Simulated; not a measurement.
Consider this model of amorphous In₉Ga₉Zn₉O₃₈Sn.

```
Ga9In9SnZn9O38
1.0
    9.42045     0.00000     0.00000
    0.00000     9.42045     0.00000
    0.00000     0.00000     9.42045
In Ga Zn O Sn
9 9 9 38 1
Direct
  0.04294   0.03792   0.18426
  0.59026   0.52785   0.60106
  0.19528   0.38039   0.75530
  0.36589   0.16321   0.97628
  0.76190   0.36370   0.17950
  0.23385   0.64366   0.42890
  0.74561   0.02775   0.34688
  0.54714   0.67666   0.23927
  0.88052   0.80347   0.60320
  0.92152   0.68362   0.26402
  0.13943   0.43239   0.11346
  0.47687   0.23274   0.64460
  0.69650   0.73125   0.96065
  0.20367   0.02927   0.57844
  0.79161   0.06556   0.96805
  0.31256   0.73410   0.72228
  0.42827   0.35369   0.31894
  0.84360   0.38819   0.83886
  0.55399   0.81635   0.51737
  0.88888   0.16412   0.61929
  0.01782   0.66514   0.92015
  0.09294   0.99213   0.84826
  0.06868   0.28124   0.37675
  0.58943   0.95105   0.75535
  0.91893   0.48040   0.51300
  0.49684   0.47050   0.96299
  0.28635   0.77888   0.05558
  0.45140   0.40925   0.74770
  0.29504   0.38145   0.98861
  0.88938   0.48445   0.30463
  0.02682   0.44949   0.89516
  0.43305   0.18489   0.20917
  0.26138   0.99925   0.08860
  0.72470   0.68304   0.49773
  0.16570   0.06878   0.37372
  0.27871   0.84393   0.55893
  0.22562   0.57423   0.65210
  0.54158   0.33138   0.48213
  0.06013   0.32012   0.58079
  0.19434   0.78920   0.87246
  0.22357   0.14435   0.78097
  0.07914   0.62944   0.12328
  0.71300   0.44586   0.97106
  0.71599   0.97124   0.58528
  0.01331   0.67065   0.45827
  0.96100   0.96309   0.99547
  0.55733   0.91101   0.32410
  0.52124   0.13656   0.81380
  0.54945   0.44993   0.19712
  0.31679   0.78495   0.25801
  0.75322   0.69856   0.14936
  0.74989   0.14578   0.14344
  0.84819   0.18848   0.82402
  0.38525   0.10031   0.52519
  0.86382   0.19520   0.41775
  0.04117   0.26707   0.16431
  0.45870   0.62071   0.43870
  0.49496   0.67983   0.01089
  0.24139   0.43440   0.30911
  0.84363   0.71334   0.82146
  0.51110   0.74996   0.71981
  0.01940   0.98118   0.64856
  0.91809   0.88844   0.29954
  0.78394   0.42995   0.65821
  0.65714   0.92524   0.94726
  0.36179   0.00422   0.30154
```

Methods: PBE, scalar-relativistic without spin-orbit coupling; r2SCAN, scalar-relativistic without spin-orbit coupling; HSE06, scalar-relativistic without spin-orbit coupling. Neutral PBE cell, which sets geometry, pressure and energy: sampling: a 2×2×2 Γ-centred mesh; Fermi-Dirac width 0.02 eV; no spin polarisation. Exact exchange is cut at the faces of this 9 Å cell, which leaves hybrid gaps a finite-size error.

It comes from a melt-quench run on a machine-learned potential (CHGNet), relaxed afterwards by DFT. O atoms were pushed apart during the dynamics, to hinder bonds among them. The hot cell started wider than the set density and was brought back towards it in steps. It is the lowest in DFT energy of 2 quenches. It is a model cell: composition and starting density were chosen by hand, and all elements were melted together. No dispersion term was used. The quench was far faster than any real one, so the model tends to hold more defects than a real film. A cell of this size samples the disorder only roughly. The volume was held where the preparation left it.

Question: Give the pressure and the spacing of the highest filled and lowest empty levels.

Answer: 
```yaml
Pressure on a 2×2×2 Γ-centred mesh: 8.0 kbar
Largest force and stress component on that mesh (the relaxation ran on the zone centre alone): 0.08 eV/Å and 1.5 GPa
Level gap on a 2×2×2 Γ-centred mesh (PBE): 0.62 eV
Level gap at the zone centre (PBE): 0.66 eV
Level gap at the zone centre (r2SCAN): 1.10 eV
Level gap at the zone centre (HSE06): 2.19 eV
Distance between the nearest levels spread over more than a fifth of the atoms or a third of the atoms of their main element (six at least) (PBE, zone centre): 0.84 eV
```

Question: At PBE and the zone centre, how localised are the states just below and above the Fermi level (participation number: the atoms over which a state spreads)?

Answer: The highest filled state is spread over 10.3 atoms' worth, largest on O34, with weights by element (charge in smoothed Voronoi cells) O 0.82, Zn 0.16, In 0.01. The lowest empty state is spread over 60.1 atoms' worth, largest on In4, with weights by element (charge in smoothed Voronoi cells) O 0.51, In 0.21, Ga 0.13.

At PBE the levels at the filled edge of the gap are localised (band-tail or defect states).

Bonds are counted up to In-In 3.12 Å, In-Ga 2.90 Å, In-Zn 2.90 Å, In-O 2.60 Å, In-Sn 3.09 Å, Ga-Ga 2.68 Å, Ga-Zn 2.68 Å, Ga-O 2.46 Å, Ga-Sn 2.87 Å, Zn-Zn 2.68 Å, Zn-O 2.38 Å, Zn-Sn 2.87 Å, O-O 1.58 Å, O-Sn 2.46 Å, Sn-Sn 3.06 Å. Two cations that share two anions don't count as bonded, nor two that share one unless they lie closer than In-In 3.04 Å, In-Ga 2.82 Å, In-Zn 2.82 Å, In-Sn 3.01 Å, Ga-Ga 2.61 Å, Ga-Zn 2.61 Å, Ga-Sn 2.79 Å, Zn-Zn 2.61 Å, Zn-Sn 2.79 Å, Sn-Sn 2.97 Å.

Added carriers, by PBE, scalar-relativistic without spin-orbit coupling on the zone centre alone. Charged cells keep the cell fixed and stand in a uniform background, with no image correction, at a width of 0.01 eV; where the count is odd the moment is locked at 1 μB, unless the neutral cell bore moments. Each starts from the undistorted neutral geometry alone. PBE's self-interaction favours spread-out carriers, so it can miss traps that a hybrid finds.

Question: What happens at PBE when the cell takes an extra electron and the atoms relax?

Answer: Relaxation lowers the charged cell by 0.01 eV. The largest moves are O48 0.02 Å, O38 0.02 Å, Ga12 0.02 Å, In4 0.02 Å. The level that holds the added charge spreads over 60.0 atoms' worth, most on In4 (weight 0.04): a carrier spread over the cell. No bond crosses its cut-off with a change of over 0.15 Å (metal-metal contacts aside). Made neutral again at that geometry, the cell lies +0.01 eV from the neutral start.

Question: What happens at PBE when the cell takes a hole and the atoms relax?

Answer: Relaxation lowers the charged cell by 0.11 eV. The largest moves are O30 0.10 Å, In9 0.08 Å, In7 0.08 Å, O54 0.07 Å. The level that was emptied spreads over 9.5 atoms' worth, most on O34 (weight 0.20): a partly localised carrier. No bond crosses its cut-off with a change of over 0.15 Å (metal-metal contacts aside). Made neutral again at that geometry, the cell lies +0.18 eV from the neutral start (a closed shell was imposed there, with levels 0.27 eV apart, so this is an upper bound).
